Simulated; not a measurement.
# Defect calculation: Co vacancy + Si vacancy (V_Co+V_Si) in CoSi (P2_13)

The numbers are results of PBE, PAW (plane waves to 420 eV), not measurements. Cell and caveats: 64-site cell; 4×4×4 shifted k-points; start: the Co site; Si 2.32 Å away; no Hubbard U; finite-size errors of tenths of an eV; the relaxation kept the symmetry of the starting site; relaxed from one start, so a lower configuration may exist; flagged in the runs: a host that isn't quite at rest in this cell.

Neighbours after relaxation, in Å: of the emptied site: Si 2.10, Si 2.10, Si 2.10, Si 2.45, Si 2.45, Si 2.45; of the emptied site: Co 2.38, Co 2.38, Co 2.38, Si 2.47, Si 2.47, Si 2.47, Co 2.51, Co 2.51 (the shell may go on).

Formation energies E_f are those of the neutral cell. Chemical conditions: Co-rich (Δμ(Co) = -0.12 eV, Δμ(Si) = -1.09 eV, bounded by Co2Si (Pnma); only phases computed here count, gases as isolated molecules at 0 K); Si-rich (Δμ(Co) = -1.02 eV, Δμ(Si) = -0.19 eV, bounded by fluorite-type CoSi2; only phases computed here count, gases as isolated molecules at 0 K). Reference phases: Co: hcp Co, ferromagnetic, Si: silicon.

| charge | moment (μB) | point group | largest move off a lattice site (Å) | E_f, Co-rich (eV) | E_f, Si-rich (eV) |
|---|---|---|---|---|---|
| 0 | not spin-polarised | C3 | 0.29 | 2.95 | 2.95 |

Point groups are those of the whole cell at tolerances of 0.03 and 0.1 Å ("near" where only the looser one holds); none is given for unsettled states.

Flagged in the runs: a host that isn't quite at rest in this cell.

All states together cost around 60 core-minutes (rough).
